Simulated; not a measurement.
HfO2 with La and Ta, 48 sites, started from the tetragonal phase and relaxed into a strongly sheared, monoclinic cell, space group Cm.

```
Hf14LaTaO32
1.0
    7.34989     7.29876    -0.43601
   -7.34989     7.29876    -0.43601
    0.00000    -0.31839     5.45288
La Ta Hf O
1 1 14 32
Cartesian
 -1.83747   5.53571   2.07514
 -1.83747   8.99873   2.55724
  1.71612   1.90417   2.37413
  2.10971   5.41371   2.60101
  1.95882   9.20293   1.93812
 -5.78465   5.41371   2.60101
  5.51241   5.40518   2.58875
 -1.83747   1.93296   2.43895
 -3.59334   3.48448  -0.33790
 -3.72420   7.22809  -0.67359
 -0.09033  -0.31812   0.36028
 -0.08160   3.48448  -0.33790
  0.04925   7.22809  -0.67359
  0.19937  10.78863  -0.64361
  3.47557   3.48987  -0.20760
  3.76527   6.98064  -0.07572
 -1.83747   3.41666   1.04500
 -1.83747   7.75104   1.12512
 -5.94439   7.15072   1.56467
  1.68633   3.73965   1.34438
  2.26945   7.15072   1.56467
  1.98862  11.03841   0.90837
 -1.83747  10.64150   1.69231
  5.51241   7.20850   1.47023
 -1.83747   3.51847   3.94085
 -1.83747   7.29816   3.91478
 -5.75300   6.77910   4.30048
  1.76240   3.44165   4.06870
  2.07806   6.77910   4.30048
  1.91255  10.74041   3.63270
 -1.83747  10.14614   4.38925
  5.51241   6.87862   4.24050
 -3.51215   5.49234   0.23672
 -4.21852   9.01975   0.29829
  0.03268   1.72827   0.82358
 -0.16279   5.49234   0.23672
  0.54358   9.01975   0.29829
 -0.20440  12.47338   0.58437
  3.87934   5.17462   1.02037
  3.64226   9.02704   0.38757
 -3.88542   5.72009   3.08345
 -3.79738   8.94127   3.07270
 -0.06644   1.80272   3.46928
  0.21048   5.72009   3.08345
  0.12244   8.94127   3.07270
 -0.16599  12.28506   3.32470
  3.84094   4.98629   3.76071
  3.74139   9.10149   3.03327
```

All values below come from PBE (plane waves to 420 eV, PAW). Scalar-relativistic, without spin–orbit coupling; the runs are not spin-polarised; PBE gaps are too small against experiment. Its k-point mesh 2×2×4, Fermi–Dirac width 0.01 eV.

Q: List the levels next to the gap at Γ of this cell's own (folded) zone, from the top of the valence band (the table ends after a fixed count of bands, which can cut a degenerate set).

A: 
```
band  E − E_v (eV)
----  ------------
v4          -0.181
v3          -0.091
v2          -0.077
v1          -0.046
c1           4.358
c2           4.457
c3           4.539
c4           4.656
```
